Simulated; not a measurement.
Start from GaN in the wurtzite structure (space group P6_3mc, No. 186; a = 3.1826 Å, c = 5.1855 Å).

Level of theory: PBEsol, PAW, 420 eV (no SOC).

Before the change:

| Item | Value |
|---|---|
| Gap between the host's bands | 1.88 eV |

The change: 0.227 holes added to each cell, a density of 5.0×10^21 cm⁻³, with a uniform compensating background at fixed cell and a 300 K Fermi–Dirac width.

### Question
How does this affect the Fermi level from band edge and gap between the host's bands?

### Answer
The Fermi level relative to the doped band's edge (positive inside the band; to 0.05 eV) is +0.40 eV; the gap between the host's bands rises by 0.11 eV to 1.99 eV.

Charged cell with a jellium background: band edges are those of the host's band count, energies are not comparable with the neutral cell, and many-body gap narrowing is missing. Semilocal Kohn–Sham gaps tend to fall short of experiment. Stability against distortions was not tested.
